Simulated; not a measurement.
Functionals compared on F on the (111) surface of silicon (2x2 Si adatom at T4; a constructed slab, bottom: 4 H on 4 bottom sites), one in a cell of 52 Å², started at the site 'top Si #2', in the program (plane waves, PAW). The structure was relaxed with PBE; the other rows are single points on it, each with its references at the same level. Cutoff 420 eV (500 eV for r2SCAN).

Slab: 38 atoms, 12.9 Å thick at the start with caps and adatoms under the adsorbate (thin: gaps and levels are the slab's own); k 3x3x1, smearing 0.01 eV, dipole-corrected; 20 atoms held, the rest relaxed; start symmetry kept, larger cells not searched; spin-polarised, ending with about 1.0 μB a cell; orders that need a larger cell were not tried, no spin-orbit, no U, no dispersion correction. At the end it is bonded to Si. In PBE it is, or lies within 0.03 eV of, the lowest of the starts that converged. These notes are the PBE run's. r2SCAN: The program's check for a lower electronic state was not made. Adsorption energies are against ½ F2(g). A negative adsorption energy means that the adsorbate is more stable on the surface than in its reference.

```
functional  adsorption energy (eV)  gap of the slab on its k-mesh (eV)  highest filled level below the top vacuum level (eV)  magnetic moment of the cell (μB)  rough cost of the single point
----------  ----------------------  ----------------------------------  ----------------------------------------------------  --------------------------------  ------------------------------
PBE                          -4.42                                0.21                                                  4.73                              1.00                               –
RPBE                         -4.32                                0.26                                                  4.68                              1.00   around 5 core-minutes (rough)
r2SCAN                         ___                                 ___                                                   ___                              1.00    very roughly 10 core-minutes
```

Complete the blanks.


- r2SCAN, adsorption energy (eV): -4.79
- r2SCAN, gap of the slab on its k-mesh (eV): 0.41
- r2SCAN, highest filled level below the top vacuum level (eV): 4.93

The program is an electronic-structure code.
